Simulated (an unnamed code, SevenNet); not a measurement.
**A15 Nb3Sn (cubic form, which distorts at low temperature), formation enthalpy**

Reference value: -0.158 ± 0.02 eV/atom (measured, 298 K, copied from a table, unchecked, no zero-point or thermal correction; as tabulated in Wang et al. (2021), doi:10.1038/s41598-021-94550-5).

Problem. What do SevenNet-l3i5, LDA, PBE, revPBE, PBE-D3(BJ), r²SCAN+rVV10, PBE0 give, and how far is each from the reference?

Solution. 
```
level (code)           value (eV/atom)  difference (eV/atom)
---------------------  ---------------  --------------------
SevenNet-l3i5                   -0.181                -0.023
LDA (unnamed code)                    -0.215                -0.057
PBE (unnamed code)                    -0.185                -0.027
revPBE (unnamed code)                 -0.176                -0.018
PBE-D3(BJ) (unnamed code)             -0.207                -0.049
r²SCAN+rVV10 (unnamed code)           -0.269                -0.111
PBE0 (unnamed code)                   -0.326                -0.168
```

The reference's bar of 0.02 eV/atom is too wide to rank levels that lie close together, such as revPBE, SevenNet-l3i5 and PBE, but r²SCAN+rVV10 and PBE0 are too negative by far more than that bar. Within the reference's own bar: revPBE.

The measured value isn't corrected to a static lattice, so vibrations enter the comparison.  Density-functional levels without +SOC have no spin–orbit coupling, which shifts binding energies of heavy elements. LDA, PBE, revPBE, PBE-D3(BJ), r²SCAN+rVV10, PBE0: symmetry holds this phase in the static calculation, where it need not be a minimum. PBE0: the run has no spin polarisation, so it can have missed a magnetic state. Each level is taken at its own relaxed cell. Cutoffs and k meshes differ between the levels. The unnamed code's density-functional and Hartree–Fock values are scalar-relativistic unless marked +SOC, with PAW data made under PBE.

Machine-learned potentials (SevenNet-l3i5) are trained on DFT data: a solid inside that data is no test of them.

Differences are worked out from the printed values.

The unnamed code is a program for electronic structure.
